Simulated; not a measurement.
NH2 on the 1x1 (10-10) surface of wurtzite GaN (cut with top plane Ga + N), one in a 2x1 cell, started at the site 'hollow Ga-Ga-N-N'

Host crystal: wurtzite GaN, with a band gap (PBE, scalar-relativistic without spin-orbit coupling).

The numbers are results of PBE (plane waves to 420 eV, PAW), not measurements.

Slab: 35 atoms, 9.3 Å thick at the start under the adsorbate (thin: gaps and levels are the slab's own); k 3x4x1, smearing 0.01 eV, dipole-corrected; 16 atoms held, the rest relaxed; no symmetry held; spin-polarised, ending with about 1.0 μB a cell; orders that need a larger cell were not tried, no spin-orbit, no U, no dispersion correction. At the end it is bonded to Ga. In PBE it is, or lies within 0.03 eV of, the lowest of the starts that converged.

| Item | Value |
|---|---|
| adsorption energy against NH3(g) − ½ H2(g) | 0.74 eV |
| change of the step from the bottom to the top vacuum level, against the clean slab | -0.28 eV |
| energy released by relaxation | 5.74 eV |
| height of the binding atom over the mean of the host atoms within 0.3 Å of the top one | 1.827 Å |
| magnetic moment of the cell | 1.00 μB |
| nearest host atoms of the binding atom | Ga at 1.89 Å, N at 3.17 Å, N at 3.23 Å |
| largest move of a host atom | 0.38 Å |
| note | in the relaxation the adsorbate left its starting site by 2.1 Å |
| cost | about 80 core-minutes (a rough figure) |

A negative adsorption energy means that the adsorbate is more stable on the surface than in its reference.
